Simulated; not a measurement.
# fcc Ir (1 1 1) on tetragonal PbTiO3 (1 1 0) (film strained to the substrate, started from cuts of the bulks and a machine-learned relaxation; slabs Pb5Ti5O13 and Ir20, which can lie off the formulas)

A periodic stack without vacuum, fcc Ir (1 1 1) on tetragonal PbTiO3 (1 1 0) (film strained to the substrate, started from cuts of the bulks and a machine-learned relaxation; slabs Pb5Ti5O13 and Ir20, which can lie off the formulas): substrate slab Pb5Ti5O13, film Ir20, surface cells [[0, 1], [-1, 0]] and [[-2, 2], [-1, -1]], film strained by -0.8 and +0.8 %, outermost planes OPbTi/OPbTi and Ir/Ir as cut, which need not be the usual terminations and can put a slab off its formula.

The start was prepared with a machine-learned potential, and the result is one local minimum, with the in-plane cell held and forces under 0.04 eV/Å; the film can end far from its bulk form.

Computed with PBE (plane waves to 420 eV, PAW). Scalar-relativistic, without spin–orbit coupling; the runs are not spin-polarised. Its k-point mesh 5×6×1, Fermi–Dirac width 0.05 eV.

* **interface area**: 26.0 Å²
* **period**: 24.53 Å
* **heights between the nearest atoms of the two slabs at the two interfaces**: 2.25 and 2.23 Å
* **Ir–Pb contacts across the interfaces within 1.22 times the sum of covalent radii**: 6, mean 2.93 Å
* **Ir–Ti contacts across the interfaces within 1.22 times the sum of covalent radii**: 6, mean 2.86 Å
* **Ir–O contacts across the interfaces within 1.22 times the sum of covalent radii**: 2, mean 2.25 Å

```
CELL_PARAMETERS angstrom
      5.42891    -0.00017     0.04715
     -0.00020     4.78080     0.03974
     -1.59604     0.60191    24.52314
ATOMIC_POSITIONS crystal
  Pb 0.21192 0.07869 0.04835
  Ti 0.71188 0.63407 0.04910
  O  0.71264 0.26429 0.04397
  Pb 0.73861 0.04795 0.15859
  Ti 0.23884 0.60598 0.15899
  O  0.23981 0.24343 0.16447
  O  0.47532 0.70821 0.10226
  O  0.97530 0.71030 0.10223
  Pb 0.26630 0.04252 0.26886
  Ti 0.76636 0.59453 0.26893
  O  0.76628 0.22928 0.26904
  O  0.00042 0.71570 0.21348
  O  0.50399 0.71604 0.21354
  Pb 0.79412 0.01188 0.37910
  Ti 0.29398 0.56938 0.37883
  O  0.29299 0.20862 0.37371
  O  0.53244 0.69712 0.32454
  O  0.02859 0.69736 0.32445
  Pb 0.32137 0.00181 0.49005
  Ti 0.82141 0.56012 0.48844
  O  0.82337 0.18980 0.49398
  O  0.05799 0.65390 0.43562
  O  0.55737 0.65467 0.43582
  Ir 0.09686 0.70236 0.58591
  Ir 0.59790 0.70205 0.58619
  Ir 0.84751 0.20370 0.58577
  Ir 0.34889 0.20996 0.59201
  Ir 0.11809 0.35877 0.67884
  Ir 0.62322 0.35852 0.67906
  Ir 0.87040 0.85748 0.67655
  Ir 0.37047 0.85954 0.67876
  Ir 0.14300 0.01218 0.76958
  Ir 0.64404 0.01013 0.76947
  Ir 0.89294 0.51236 0.76896
  Ir 0.39363 0.51068 0.76889
  Ir 0.16628 0.66684 0.85875
  Ir 0.66616 0.66320 0.86110
  Ir 0.91444 0.16309 0.86013
  Ir 0.41862 0.16288 0.86049
  Ir 0.18821 0.32435 0.94652
  Ir 0.68942 0.31145 0.95301
  Ir 0.94054 0.81188 0.95205
  Ir 0.43790 0.81216 0.95237
```
